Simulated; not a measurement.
This concerns the formation energy of CdS (wurtzite, P6₃mc) from the elements. Reaction: S (Fddd) + Cd (hcp) → CdS (wurtzite). Negative: the products are lower in energy. The value is per atom of the solid.

CdS (wurtzite, P6₃mc), 4 atoms in the cell. Conventional cell: a = b = 4.1434 Å, c = 6.7476 Å, α = β = 90.00°, γ = 120.00°.

Method: PAW, neutral cells at 0 K with nuclei at rest, on structures from PBE+D3(BJ). The program runs with its default PAW set. Other levels take these structures. The lattices are those relaxed with PBE+D3(BJ), so at other levels the solids can be strained, which adds to the spread. Larger cells are relaxed from a start prepared with the learned potential CHGNet, on a coarser mesh till forces fall under 0.03 eV/Å, which some starts already meet. A dispersion term (D3(BJ), or D4 for r2SCAN) was computed beside these levels and is taken off wherever the name lacks it.

Measured enthalpy at 298 K, from tabulated formation enthalpies: -0.78 eV/atom (as tabulated in Zhang and co-workers, 2018, doi:10.1038/s41524-018-0065-z). It holds thermal and zero-point parts that the computed values lack, which would shift all levels alike, taken here as about 0.04 eV/atom at most.

Problem. Which of the levels (LDA, PBEsol, r2SCAN) reproduces the measured value best, and by how much do the others miss?

Solution. 
```csv
Method,computed (eV/atom),computed less measured
r2SCAN,-0.82,-0.04
LDA,-0.64,0.14
PBEsol,-0.64,0.14
```

r2SCAN comes closest here; PBEsol misses by 0.14 eV/atom.
